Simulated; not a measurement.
Consider Si (space group Ia-3, No. 206).

```xyz
8
Lattice="-3.3293 3.3293 3.3293 3.3293 -3.3293 3.3293 3.3293 3.3293 -3.3293" Properties=species:S:1:pos:R:3 pbc="T T T"
Si     0.6757     0.6757     0.6757
Si    -0.6757     2.6536     0.6757
Si     0.6757    -0.6757     2.6536
Si     2.6536     0.6757    -0.6757
Si     2.6536     2.6536     2.6536
Si     0.6757     4.0050    -0.6757
Si    -0.6757     0.6757     4.0050
Si     4.0050    -0.6757     0.6757
```

Cartesian axes are those of the cell as printed.

Computed with an electronic-structure code, PBE, PAW, cutoff 420 eV, no spin-orbit coupling.

One thing is altered: an isotropic linear strain of −2.30 %, atoms relaxed at fixed cell.

### Question
Predict the stress tensor and what it implies for the stiffness.

### Answer
Stress of the strained cell less that of the base (GPa, compression positive):
```
    6.8     0.0     0.0
    0.0     6.8     0.0
    0.0     0.0     6.8
```

Then B = −ΔP/(ΔV/V₀) with ΔV/V₀ = -0.0674 gives secant stiffness values (nonlinear terms included at this strain): B ≈ 101 GPa.

As a check, the harmonic strain energy −½ V₀ Δσ:ε is 27 meV/atom; the computed energy rise is 25 meV/atom.

Whether these cells are dynamically stable was not tested. This is not the structure that Si has at room temperature and ambient pressure.
